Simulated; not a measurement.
# AgI, pressure series

Start from AgI in the rock salt structure (space group Fm-3m, No. 225; a = 6.0312 Å; a model cell, its experimental status unchecked).

Cell and atoms are relaxed at each pressure.

Computed with plane-wave PAW DFT at the PBE-D3(BJ) level (unnamed code 420 eV), scalar-relativistic without spin-orbit coupling.

Notes on the quantities. enthalpy: H = E + PV relative to the base's energy.

```csv
case,band gap,enthalpy,electron mass,shortest interatomic distance
base,0.55 eV,–,"0.44 mₑ along k, 0.22 mₑ across (at X)",5.699 bohr
pressure −2 GPa,0.70 eV,-0.35 eV/atom,"0.43 mₑ along k, 0.23 mₑ across (off the special points)",5.801 bohr
pressure −1 GPa,0.62 eV,-0.17 eV/atom,"0.44 mₑ along k, 0.22 mₑ across (at X)",5.746 bohr
pressure 0.3 GPa,0.54 eV,+0.05 eV/atom,"0.44 mₑ along k, 0.22 mₑ across (at X)",5.686 bohr
pressure 0.7 GPa,0.51 eV,+0.12 eV/atom,"0.44 mₑ along k, 0.22 mₑ across (at X)",5.669 bohr
pressure 1.5 GPa,0.46 eV,+0.25 eV/atom,"0.45 mₑ along k, 0.21 mₑ across (at X)",5.639 bohr
pressure 3 GPa,0.38 eV,+0.50 eV/atom,"0.46 mₑ along k, 0.21 mₑ across (off the special points)",5.587 bohr
pressure 5 GPa,0.29 eV,+0.82 eV/atom,"0.47 mₑ along k, 0.21 mₑ across (off the special points)",5.529 bohr
pressure 7.5 GPa,0.19 eV,+1.20 eV/atom,"0.48 mₑ along k, 0.20 mₑ across (off the special points)",5.467 bohr
pressure 10 GPa,0.09 eV,+1.57 eV/atom,"0.49 mₑ along k, 0.20 mₑ across (at X)",5.414 bohr
```

Spin-orbit coupling, missing from the scalar runs, can matter with I. Load acts through the strain it causes; cell and atoms are relaxed under it. Effective masses come from finite differences of ±0.01 Å⁻¹. Along k means along the line from Γ to the band edge. No phonon test of stability was made. No other phases were tried under pressure. The base started in Pnma and relaxed to Fm-3m at this level. This is not the structure that AgI has at room temperature and ambient pressure. The zero or small gap of AgI under pressure 5 GPa, AgI under pressure 7.5 GPa and AgI under pressure 10 GPa can change with the level of theory.
